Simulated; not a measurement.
Base system: WSi$_{2}$ (space group I4/mmm, No. 139; a = 3.229 Å, c = 7.870 Å; relaxed with 0.1 eV smearing). Axes: x, y, z lie along a, b, c of the conventional cell.

Structures relaxed with plane-wave PAW DFT at the PBE level (unnamed code 420 eV), no SOC.

Base:

Simulated powder pattern, Co Kα, λ = 1.79026 Å (kinematic, ideal powder, no thermal factors, no anomalous dispersion; the 14 strongest lines at most, above 2 %, up to 2θ = 90°):

| 2θ (°) | I/Imax (%) | hkl |
|---|---|---|
| 26.30 | 50 | (002) |
| 34.87 | 100 | (101) |
| 46.16 | 58 | (110) |
| 52.16 | 82 | (103) |
| 53.91 | 32 | (112) |
| 54.13 | 7.7 | (004) |
| 67.35 | 20 | (200) |
| 73.64 | 14 | (202) |
| 73.82 | 13 | (114) |
| 78.14 | 23 | (211) |
| 78.50 | 12 | (105) |
| 86.07 | 5.4 | (006) |

After one change:

Simulated powder pattern, Co Kα, λ = 1.79026 Å (kinematic, ideal powder, no thermal factors, no anomalous dispersion; the 14 strongest lines at most, above 2 %, up to 2θ = 90°):

```tsv
2θ (°)	I/Imax (%)
25.85	56
36.02	100
48.12	55
52.51	86
53.14	8.9
55.42	32
70.42	19
74.49	14
76.41	13
77.96	13
81.73	23
84.28	6.1
```

**Question.** What was done to the base?
A) strain tensor (xx, yy, zz, yz, xz, xy) = (+0.94, −1.14, +0.09, −1.24, −0.89, +0.40) %
B) uniaxial stress, 2 GPa tension along z
C) biaxial strain −3.84 %, plane normal [001], relaxed out of plane
D) uniaxial strain ε_xx = +0.81 %

**Answer.** C, biaxial strain −3.84 %, plane normal [001], relaxed out of plane. Its volume per atom is 12.86 Å³ against 13.67 Å³, and its space group is I4/mmm (No. 139).

Stability under load was not tested beyond the relaxation. The final runs are not spin-polarised.
